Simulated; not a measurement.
```
CELL_PARAMETERS angstrom
     -0.01245     6.19832     6.20289
      6.22401    -0.01723     6.20770
      6.21065     6.18982    -0.00393
ATOMIC_POSITIONS crystal
  Al 0.99639 0.00493 0.00008
  Ti 0.99219 0.99327 0.34555
  Ti 0.00385 0.98961 0.66518
  Al 0.00018 0.33213 0.00117
  Al 0.00144 0.33330 0.33181
  Al 0.00104 0.33177 0.66759
  Al 0.00369 0.66199 0.00336
  Al 0.00729 0.65855 0.33199
  Ti 0.99240 0.68022 0.66646
  Al 0.32850 0.00748 0.00253
  Al 0.33000 0.00490 0.32912
  Ti 0.33815 0.99081 0.66489
  Al 0.33216 0.33391 0.00085
  Al 0.33354 0.33384 0.33262
  Al 0.33107 0.33483 0.66597
  Ti 0.33797 0.67535 0.99166
  Al 0.33446 0.66309 0.33529
  Al 0.33577 0.65966 0.66578
  Al 0.66546 0.00689 0.99691
  Ti 0.66752 0.99340 0.34073
  Al 0.65822 0.00966 0.66878
  Al 0.66799 0.33067 0.00165
  Al 0.66563 0.33497 0.33259
  Al 0.66710 0.33278 0.66685
  Ti 0.66909 0.66956 0.99289
  Ti 0.66489 0.67678 0.33010
  Al 0.67258 0.65710 0.66718
  N  0.16876 0.17024 0.16417
  N  0.16720 0.17533 0.49014
  N  0.16248 0.16943 0.83859
  N  0.16439 0.49702 0.16933
  N  0.17031 0.49683 0.49541
  N  0.17087 0.49602 0.83757
  N  0.16717 0.83283 0.16651
  N  0.18701 0.82653 0.49190
  N  0.16123 0.82654 0.83878
  N  0.49579 0.17005 0.16281
  N  0.49974 0.17602 0.50029
  N  0.49840 0.16781 0.83402
  N  0.49992 0.49195 0.17499
  N  0.49758 0.49600 0.50291
  N  0.50503 0.49662 0.82853
  N  0.49174 0.84344 0.16588
  N  0.49447 0.82381 0.50728
  N  0.50676 0.84117 0.82588
  N  0.83314 0.17479 0.15910
  N  0.82255 0.17589 0.50097
  N  0.82941 0.17076 0.83722
  N  0.84277 0.49265 0.16566
  N  0.83788 0.49665 0.50201
  N  0.83260 0.49048 0.83381
  N  0.84505 0.83294 0.15710
  N  0.82476 0.82443 0.50880
  N  0.82444 0.84233 0.84077
```

All values below come from PBE (plane waves to 420 eV, PAW). Spin–orbit coupling is left out; the runs are not spin-polarised. Its k-point mesh 3×3×3, Fermi–Dirac width 0.05 eV.

Problem. Give the composition and order of this alloy cell, and its volume and bond lengths.

Solution. A 54-atom cell of (Al,Ti)N in the rock salt structure, slightly distorted by relaxation, site fractions Al 0.704, Ti 0.296, short-range order -0.10 in the first shell of the mixed sites (0 is random, a negative value favours unlike neighbours), space group P1 at the end.
```
Quantity                                                                                                                                                                                                Value
---------------------------  --------------------------------------------------------------------------------------------------------------------------------------------------------------------------------
volume per atom                                                                                                                                                                                       8.87 Å³
Al–N bonds                                                                                                                                                      2.052 Å on average, from 1.985 to 2.152 (114)
N–Ti bonds                                                                                                                                                       2.119 Å on average, from 2.019 to 2.207 (48)
```
